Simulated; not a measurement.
Starting structure for the (111) surface of alpha gallium in its 1x1 cell, outermost plane spacing 0.49 Å in the ideal cut.

```yaml
crystal:
  lattice:
    - [4.49609, 0.00000, 0.00000]
    - [-2.16516, 6.04526, 0.00000]
    - [0.00000, 0.00000, 26.50000]
  atoms:
    - { symbol: Ga, position: [0.94542, 0.40577, 0.30395] }
    - { symbol: Ga, position: [0.39986, 0.81115, 0.32250] }
    - { symbol: Ga, position: [0.04622, 0.03859, 0.33920] }
    - { symbol: Ga, position: [0.50065, 0.44397, 0.35775] }
    - { symbol: Ga, position: [0.66846, 0.83064, 0.41671] }
    - { symbol: Ga, position: [0.12290, 0.23602, 0.43527] }
    - { symbol: Ga, position: [0.76925, 0.46346, 0.45197] }
    - { symbol: Ga, position: [0.22369, 0.86885, 0.47052] }
    - { symbol: Ga, position: [0.39150, 0.25551, 0.52948] }
    - { symbol: Ga, position: [0.84593, 0.66089, 0.54803] }
    - { symbol: Ga, position: [0.49229, 0.88833, 0.56473] }
    - { symbol: Ga, position: [0.94673, 0.29372, 0.58329] }
    - { symbol: Ga, position: [0.11454, 0.68038, 0.64225] }
    - { symbol: Ga, position: [0.56897, 0.08576, 0.66080] }
    - { symbol: Ga, position: [0.21533, 0.31320, 0.67750] }
    - { symbol: Ga, position: [0.66977, 0.71859, 0.69605] }
```

Calculation: PBE (plane waves to 420 eV, PAW).

Slab: 16 atoms, 10.4 Å thick at the start (thin: gaps and levels are the slab's own); k 9x6x1, smearing 0.1 eV, dipole-corrected; all atoms relaxed; symmetry of the start imposed; no spin, no spin-orbit, no U.

**Question.** Which atoms move most when this structure relaxes, how far, and what energy is gained?

**Answer.** the energy falls by 0.26 eV. Moves over a fifth of the largest (Å, atoms counted from 1):

```json
[
 {"atom": "Ga1", "Δx": "0.34", "Δy": "0.06", "Δz": "0.28"},
 {"atom": "Ga16", "Δx": "-0.34", "Δy": "-0.06", "Δz": "-0.28"},
 {"atom": "Ga3", "Δx": "0.01", "Δy": "-0.09", "Δz": "-0.31"},
 {"atom": "Ga14", "Δx": "-0.01", "Δy": "0.09", "Δz": "0.31"},
 {"atom": "Ga4", "Δx": "0.22", "Δy": "0.11", "Δz": "0.02"},
 {"atom": "Ga13", "Δx": "-0.22", "Δy": "-0.11", "Δz": "-0.02"},
 {"atom": "Ga2", "Δx": "0.15", "Δy": "0.09", "Δz": "-0.02"},
 {"atom": "Ga6", "Δx": "0.07", "Δy": "0.03", "Δz": "-0.15"},
 {"atom": "Ga11", "Δx": "-0.07", "Δy": "-0.03", "Δz": "0.15"},
 {"atom": "Ga15", "Δx": "-0.15", "Δy": "-0.09", "Δz": "0.02"},
 {"atom": "Ga5", "Δx": "0.12", "Δy": "0.03", "Δz": "0.01"},
 {"atom": "Ga12", "Δx": "-0.12", "Δy": "-0.03", "Δz": "-0.01"},
 {"atom": "Ga7", "Δx": "0.08", "Δy": "-0.03", "Δz": "0.06"},
 {"atom": "Ga10", "Δx": "-0.08", "Δy": "0.03", "Δz": "-0.06"},
 {"atom": "Ga8", "Δx": "0.09", "Δy": "0.03", "Δz": "-0.01"},
 {"atom": "Ga9", "Δx": "-0.09", "Δy": "-0.03", "Δz": "0.01"}
]
```

Path of the relaxation:

```json
[
 {"step": "1", "E − E_final (eV)": "0.263", "largest force component (eV/Å)": "0.368"},
 {"step": "2", "E − E_final (eV)": "0.116", "largest force component (eV/Å)": "0.193"},
 {"step": "3", "E − E_final (eV)": "0.019", "largest force component (eV/Å)": "0.064"},
 {"step": "4", "E − E_final (eV)": "0.007", "largest force component (eV/Å)": "0.055"},
 {"step": "5", "E − E_final (eV)": "0.002", "largest force component (eV/Å)": "0.021"},
 {"step": "6", "E − E_final (eV)": "0.001", "largest force component (eV/Å)": "0.011"},
 {"step": "7", "E − E_final (eV)": "0.000", "largest force component (eV/Å)": "0.005"}
]
```
